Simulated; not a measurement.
Pair distribution function (Mg-O) of MgO (rock salt), cell Mg32O32, begun in the crystal structure [in the run: it stayed crystalline; mean temperature 1931 K (target 1940 K); density 3.14 g/cm³, volume +14 % from the start crystal's; Γ point only, which a denser mesh shifts by 0.1 GPa in pressure and 0.01 eV/Å in forces], from MD at 1931 K. Level of theory: PBE (plane waves, PAW). Volume per atom 10.64 Å³, mean pressure 0.3 GPa.

(r (Å), g(r)): (1.30, 0.00); (1.34, 0.00); (1.38, 0.00); (1.42, 0.00); (1.46, 0.00); (1.50, 0.00); (1.54, 0.00); (1.58, 0.00); (1.62, 0.01); (1.66, 0.00); (1.70, 0.04); (1.74, 0.16); (1.78, 0.34); (1.82, 0.85); (1.86, 1.48); (1.90, 2.00); (1.94, 2.75); (1.98, 3.46); (2.02, 3.66); (2.06, 4.07); (2.10, 4.12); (2.14, 4.04); (2.18, 3.97); (2.22, 3.52); (2.26, 3.23); (2.30, 2.73); (2.34, 2.40); (2.38, 2.03); (2.42, 1.74); (2.46, 1.44); (2.50, 1.16); (2.54, 0.92); (2.58, 0.75); (2.62, 0.54); (2.66, 0.45); (2.70, 0.33); (2.74, 0.26); (2.78, 0.17); (2.82, 0.11); (2.86, 0.09); (2.90, 0.05); (2.94, 0.04); (2.98, 0.03); (3.02, 0.02); (3.06, 0.03); (3.10, 0.02); (3.14, 0.04); (3.18, 0.05); (3.22, 0.08); (3.26, 0.11); (3.30, 0.16); (3.34, 0.25); (3.38, 0.32); (3.42, 0.41); (3.46, 0.55); (3.50, 0.75); (3.54, 0.87); (3.58, 1.00); (3.62, 1.19); (3.66, 1.34); (3.70, 1.48); (3.74, 1.54); (3.78, 1.63); (3.82, 1.57); (3.86, 1.59); (3.90, 1.47); (3.94, 1.31); (3.98, 1.21); (4.02, 1.04); (4.06, 0.83); (4.10, 0.72); (4.14, 0.56); (4.18, 0.41); (4.22, 0.34); (4.26, 0.27); (4.30, 0.25); (4.34, 0.25)

Problem. State where the first shell ends and the number of neighbours in it.

Solution. first minimum near 3.1 Å (g down to about 0.02); 6.0 O round each Mg and 6.0 Mg round each O in the shell, from n = 4πρ∫r²g(r)dr, with ρ the number density of the neighbouring species alone (half that of all atoms).
